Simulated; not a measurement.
## (MgTe)6/(CdTe)6 wurtzite (0001) superlattice on MgTe (MgTe and CdTe held in this type, which need not be the stable form)

A (0001) superlattice of 6 layers of MgTe and 6 of CdTe (both in the wurtzite type), in-plane lattice that of MgTe; the cell holds Mg6Te12Cd6 (MgTe and CdTe held in this type, which need not be the stable form). Offsets are the edge of CdTe less that of MgTe.

Methods: PBE (plane waves to 420 eV, PAW); HSE06 (plane waves to 420 eV, PAW). Geometries and values that name no level are of the first. Scalar-relativistic, without spin–orbit coupling; with elements this heavy it can move edges by tenths of an eV. Its k-point mesh 6×6×1, Fermi–Dirac width 0.01 eV. HSE06 ran on meshes of its own (6×6×3); its edges and gaps are taken over the mesh and over extra points off it, mostly where PBE has its edges.

```
Quantity                                                                                Result
-----------------------------------------------------------------------  ---------------------
period                                                                                 45.72 Å
in-plane lattice vector                                                                4.609 Å
strain of bulk CdTe held on this lattice, in plane and along the normal  -1.40 %, then +1.05 %
PBE gap of the superlattice over the mesh and listed points off it                     0.93 eV
slope of the mean potential energy in MgTe                                      +0.5 MV/cm × e
slope of the mean potential energy in CdTe                                      -0.4 MV/cm × e
valence offset, CdTe less MgTe (PBE)                                                  +0.61 eV
valence offset, CdTe less MgTe (HSE06 edges on the PBE line-up)                       +0.67 eV
conduction offset, CdTe less MgTe (HSE06 edges on the PBE line-up)                    -1.09 eV
alignment (HSE06 edges on the PBE line-up)                                 type I (straddling)
```

```yaml
crystal:
  lattice:
    - [4.60912, 0.00000, 0.00000]
    - [-2.30456, 3.99161, 0.00000]
    - [0.00000, 0.00000, 45.72227]
  atoms:
    - { symbol: Mg, position: [0.33333, 0.66667, 0.99965] }
    - { symbol: Te, position: [0.33333, 0.66667, 0.06146] }
    - { symbol: Mg, position: [0.66667, 0.33333, 0.08168] }
    - { symbol: Te, position: [0.66667, 0.33333, 0.14346] }
    - { symbol: Mg, position: [0.33333, 0.66667, 0.16368] }
    - { symbol: Te, position: [0.33333, 0.66667, 0.22545] }
    - { symbol: Mg, position: [0.66667, 0.33333, 0.24566] }
    - { symbol: Te, position: [0.66667, 0.33333, 0.30744] }
    - { symbol: Mg, position: [0.33333, 0.66667, 0.32765] }
    - { symbol: Te, position: [0.33333, 0.66667, 0.38943] }
    - { symbol: Mg, position: [0.66667, 0.33333, 0.40953] }
    - { symbol: Te, position: [0.66667, 0.33333, 0.47140] }
    - { symbol: Cd, position: [0.33333, 0.66667, 0.49359] }
    - { symbol: Te, position: [0.33333, 0.66667, 0.55624] }
    - { symbol: Cd, position: [0.66667, 0.33333, 0.57819] }
    - { symbol: Te, position: [0.66667, 0.33333, 0.64090] }
    - { symbol: Cd, position: [0.33333, 0.66667, 0.66288] }
    - { symbol: Te, position: [0.33333, 0.66667, 0.72558] }
    - { symbol: Cd, position: [0.66667, 0.33333, 0.74756] }
    - { symbol: Te, position: [0.66667, 0.33333, 0.81027] }
    - { symbol: Cd, position: [0.33333, 0.66667, 0.83224] }
    - { symbol: Te, position: [0.33333, 0.66667, 0.89495] }
    - { symbol: Cd, position: [0.66667, 0.33333, 0.91701] }
    - { symbol: Te, position: [0.66667, 0.33333, 0.97970] }
```
